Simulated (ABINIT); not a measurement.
# Input and output of a self-consistent single point for CdF2 (Fm-3m, 3 atoms in the cell) (ABINIT)

Level of theory: PBEsol, PAW (JTH v2.0 PBE PAW, files made for PBE) (plane waves; ABINIT).

Input:

```
# CdF2, JTH v2.0 PBE PAW
pp_dirpath "./"
pseudos "Cd.GGA_PBE-JTH.xml, F.GGA_PBE-JTH.xml"
acell 3*1.0
rprim
        -0.0000000000    4.9797439227    4.9797439227
         4.9797439227   -0.0000000000    4.9797439227
         4.9797439227    4.9797439227   -0.0000000000
natom 3
ntypat 2
znucl 48 9
typat 1 2 2
xred
         0.0000000000    0.0000000000    0.0000000000
         0.2500000000    0.2500000000    0.2500000000
         0.7500000000    0.7500000000    0.7500000000
ecut 24 Ha
pawecutdg 48 Ha
ixc -116133
occopt 1
nband 16
kptopt 1
ngkpt 6 6 6
nshiftk 1
shiftk 0 0 0
nstep 60
tolvrs 1.0e-10
prtwf 0
prtden 0
enunit 2
```

Output (repeated stretches shortened):

```
 Symmetries : space group Fm -3 m (#225); Bravais cF (face-center cubic)

 -outvars: echo values of preprocessed input variables --------
            acell      1.0000000000E+00  1.0000000000E+00  1.0000000000E+00 Bohr
             ecut      2.40000000E+01 Hartree
           enunit           2
              ixc     -116133
         kptrlatt        6    0    0      0    6    0      0    0    6
          kptrlen      4.22545284E+01
            natom           3
            nband          16
            ngfft          32      32      32
          ngfftdg          45      45      45
             nkpt          16
            nstep          60
             nsym          48
           ntypat           2
        pawecutdg      4.80000000E+01 Hartree
            rprim     -0.0000000000E+00  4.9797439227E+00  4.9797439227E+00
                       4.9797439227E+00 -0.0000000000E+00  4.9797439227E+00
                       4.9797439227E+00  4.9797439227E+00 -0.0000000000E+00
          spgroup         225
           tolvrs      1.00000000E-10
            typat      1  2  2
           useylm           1
             xred      0.0000000000E+00  0.0000000000E+00  0.0000000000E+00
                       2.5000000000E-01  2.5000000000E-01  2.5000000000E-01
                       7.5000000000E-01  7.5000000000E-01  7.5000000000E-01
            znucl       48.00000    9.00000

== DATASET  1 ==================================================================

 Real(R)+Recip(G) space primitive vectors, cartesian coordinates (Bohr,Bohr^-1):
 R(1)=  0.0000000  4.9797439  4.9797439  G(1)= -0.1004068  0.1004068  0.1004068
 R(2)=  4.9797439  0.0000000  4.9797439  G(2)=  0.1004068 -0.1004068  0.1004068
 R(3)=  4.9797439  4.9797439  0.0000000  G(3)=  0.1004068  0.1004068 -0.1004068
 Unit cell volume ucvol=  2.4697388E+02 bohr^3
 Angles (23,13,12)=  6.00000000E+01  6.00000000E+01  6.00000000E+01 degrees

 Coarse grid specifications (used for wave-functions):

 getcut: wavevector=  0.0000  0.0000  0.0000  ngfft=  32  32  32
         ecut(hartree)=     24.000   => boxcut(ratio)=   2.06043

 Fine grid specifications (used for densities):

 getcut: wavevector=  0.0000  0.0000  0.0000  ngfft=  45  45  45
         ecut(hartree)=     48.000   => boxcut(ratio)=   2.00330

   9.68869928E+02                                ecore*ucvol(ha*bohr**3)

_setup2: Arith. and geom. avg. npw (full set) are    1388.134    1388.108

--- !BeginCycle
solver: {iscf: 17, nstep: 60, nline: 4, wfoptalg: 10, }
tolerances: {tolvrs: 1.00E-10, }
...

     iter   Etot(hartree)      deltaE(h)  residm     nres2
 ETOT  1  -96.120840730522    -9.612E+01 2.453E-01 2.119E+01
 ETOT  2  -96.260626767453    -1.398E-01 1.032E-01 6.834E+00
 ETOT  3  -96.256542015829     4.085E-03 1.704E-01 7.727E-01
 ETOT  4  -96.256879607974    -3.376E-04 2.086E-02 3.390E-01
 ETOT  5  -96.258213468780    -1.334E-03 1.590E-02 1.360E-02
 ETOT  6  -96.258229450078    -1.598E-05 4.007E-04 1.413E-03
   [... 2 lines left out ...]
 ETOT  9  -96.258250207258    -4.284E-08 2.056E-03 1.385E-06
 ETOT 10  -96.258250230032    -2.277E-08 1.384E-03 2.171E-07
 ETOT 11  -96.258250231947    -1.916E-09 4.800E-03 1.583E-08
 ETOT 12  -96.258250231927     2.011E-11 2.793E-03 1.628E-09
 ETOT 13  -96.258250231926     1.265E-12 9.347E-03 2.707E-11

 At SCF step   13       nres2   =  2.71E-11 < tolvrs=  1.00E-10 =>converged.

 Cartesian components of stress tensor (hartree/bohr^3)
  sigma(1 1)= -2.58039993E-04  sigma(3 2)=  0.00000000E+00
  sigma(2 2)= -2.58039993E-04  sigma(3 1)=  0.00000000E+00
  sigma(3 3)= -2.58039993E-04  sigma(2 1)=  0.00000000E+00

 ----iterations are completed or convergence reached----

 reduced coordinates (array xred) for    3 atoms
       0.000000000000      0.000000000000      0.000000000000
       0.250000000000      0.250000000000      0.250000000000
       0.750000000000      0.750000000000      0.750000000000
 cartesian forces (eV/Angstrom) at end:
    1     -0.00000000000000    -0.00000000000000    -0.00000000000000
    2     -0.00000000000000    -0.00000000000000    -0.00000000000000
    3     -0.00000000000000    -0.00000000000000    -0.00000000000000
 frms,max,avg= 0.0000000E+00 0.0000000E+00   0.000E+00  0.000E+00  0.000E+00 e/A
 length scales=  1.000000000000  1.000000000000  1.000000000000 bohr
              =  0.529177208590  0.529177208590  0.529177208590 angstroms
 Fermi (or HOMO) energy (hartree) =   0.06987   Average Vxc (hartree)=  -0.38868
 Eigenvalues (hartree) for nkpt=  16  k points:
 kpt#   1, nband= 16, wtk=  0.00463, kpt=  0.0000  0.0000  0.0000 (reduced coord)
  -0.70602   -0.65708   -0.14535   -0.14535   -0.14535   -0.08767   -0.08767    0.02664
   0.02664    0.02664    0.05664    0.05664    0.05664    0.18575    0.53980    0.58502
 prteigrs : prtvol=0 or 1, do not print more k-points.

 Fermi (or HOMO) energy (eV) =   1.90128   Average Vxc (eV)= -10.57651
 Eigenvalues (   eV  ) for nkpt=  16  k points:
 kpt#   1, nband= 16, wtk=  0.00463, kpt=  0.0000  0.0000  0.0000 (reduced coord)
 -19.21168  -17.88011   -3.95524   -3.95524   -3.95524   -2.38558   -2.38558    0.72481
   0.72481    0.72481    1.54137    1.54137    1.54137    5.05447   14.68871   15.91924
 prteigrs : prtvol=0 or 1, do not print more k-points.

--- !EnergyTerms
comment             : Components of total free energy in Hartree
kinetic             :  3.22312510421792E+01
hartree             :  2.28400810178939E+01
xc                  : -9.83130939448648E+00
Ewald energy        : -7.45912316799626E+01
psp_core            :  3.92296515003641E+00
local_psp           : -7.30424165487774E+01
spherical_terms     :  2.21240947750391E+00
total_energy        : -9.62582509356131E+01
total_energy_eV     : -2.61932021590117E+03
...

-Cartesian components of stress tensor (GPa)         [Pressure=  7.5918E+00 GPa]
- sigma(1 1)= -7.59179743E+00  sigma(3 2)=  0.00000000E+00
- sigma(2 2)= -7.59179743E+00  sigma(3 1)=  0.00000000E+00
- sigma(3 3)= -7.59179743E+00  sigma(2 1)=  0.00000000E+00

 Calculation completed.
```

The run converged in 13 iterations.

The starting cell comes from a database of computed structures (which also holds hypothetical and non-ambient phases and stackings), without a prior relaxation at this level. Its lattice was rescaled by a random factor within 2.5 % of one. The potentials were made for another functional than the one used. With a pressure of about 8 GPa the cell is away from its equilibrium volume at this level.

These are the values that this program gave, and no reference: the one-centre exchange-correlation terms come from a truncated expansion.
